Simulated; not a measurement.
For LuAu (Pm-3m), PBEsol, DFPT electron-phonon coupling, linearised Boltzmann equation gives a transport coupling λ_tr = 0.564 and a Drude plasma energy ħω_p = 5.84 eV.

Estimate the resistivity at 300 K from the high-temperature formula ρ = 2π λ_tr k_B T / (ħ ε₀ ω_p²), and say how the full Boltzmann solution compares.

The scattering rate is 1/τ = 2π λ_tr k_B T/ħ = 1.39e14 s⁻¹ and ω_p = 8.87e15 s⁻¹, so ρ ≈ 20.0 μΩ·cm. The Boltzmann solution gives 18.8 μΩ·cm, 0.94 times the estimate.

A metal at this level (no band gap). Only scattering by harmonic phonons is included (no impurities, grain boundaries, electron-electron scattering or thermal expansion). Spin-orbit coupling is left out, which matters with elements this heavy. The self-energy correction of the phonons between q points moved λ by about 3 %. The squared frequency of the phonon mode least converged on the k mesh is uncertain by about 15 %. The run warned that the eigensolver left some states short of its tolerance. Halving the electron mesh (24x24x24) moves the resistivity by up to 9 % at 300 K, the coupling by up to 3 %. Smearing 0.20 eV; phonons on a 4x4x4 q mesh, which this run doesn't test.

Formula and space group known from diffraction (Crystallography Open Database), not checked to be the room-temperature form: LuAu (Pm-3m).
